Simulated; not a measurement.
Take CaF₂ in the fluorite structure (space group Fm-3m, No. 225; a = 5.421 Å) as the base. Axes: x, y, z lie along the cube axes.

All numbers come from plane-wave PAW DFT at the PBEsol level (unnamed code 420 eV), no spin-orbit coupling.

It is then changed as follows: tensor shear ε_xy = −0.92 % (engineering shear γ = -0.0184), atoms relaxed at fixed cell.

Q: Predict the stress tensor and what it implies for the stiffness.

A: Stress of the strained cell less that of the base (GPa, compression positive):
```
   0.02    0.60    0.00
   0.60    0.02    0.00
   0.00    0.00    0.02
```

Then −Δσ/γ with γ = 2ε = -0.0184 gives relaxed-ion elastic constants: C66 ≈ 33 GPa.

No phonon test of stability was made.
